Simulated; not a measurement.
# Response to strain in MgS

Base system: MgS in the rock salt structure (space group Fm-3m, No. 225).

```
MgS
1.0
    0.00000     2.61481     2.61481
    2.61481     0.00000     2.61481
    2.61481     2.61481     0.00000
S Mg
1 1
Direct
  0.00000   0.00000   0.00000
  0.50000   0.50000   0.50000
```

Cartesian axes are those of the cell as printed.

Strains are applied to the cell and any free atomic positions relax; under biaxial strain the out-of-plane vector relaxes too.

Calculations: unnamed code, PBE, PAW, cutoff 420 eV, without spin-orbit coupling, earlier PAW set.

Notes on the quantities. pressure: mean of the normal stresses, compression positive.

| case | pressure | band gap | volume per atom |
|---|---|---|---|
| base | 0.00 GPa | 2.76 eV | 17.88 Å³ |
| biaxial strain −4.72 %, plane normal [001], relaxed out of plane | … | 2.63 eV | … |
| biaxial strain −4.53 %, plane normal [001], relaxed out of plane | 6.34 GPa | 2.63 eV | 16.78 Å³ |
| biaxial strain −2.20 %, plane normal [001], relaxed out of plane | 2.64 GPa | 2.67 eV | 17.34 Å³ |
| biaxial strain +3.66 %, plane normal [001], relaxed out of plane | -2.97 GPa | 2.43 eV | 18.82 Å³ |
| isotropic strain −4.33 % | 12.87 GPa | 3.03 eV | 15.65 Å³ |
| isotropic strain +2.22 % | -4.25 GPa | 2.61 eV | 19.10 Å³ |
| uniaxial strain ε_yy = −1.25 % | 0.98 GPa | 2.72 eV | 17.65 Å³ |
| uniaxial strain ε_zz = +1.04 % | -0.73 GPa | 2.69 eV | 18.06 Å³ |
| tensor shear ε_xz = +0.49 % | 0.01 GPa | 2.71 eV | 17.88 Å³ |

Task: Some entries are withheld; estimate them.

Result: 
- biaxial strain −4.72 %, plane normal [001], relaxed out of plane, pressure: 6.69 GPa
- biaxial strain −4.72 %, plane normal [001], relaxed out of plane, volume per atom: 16.74 Å³

Stability against distortions was not tested.
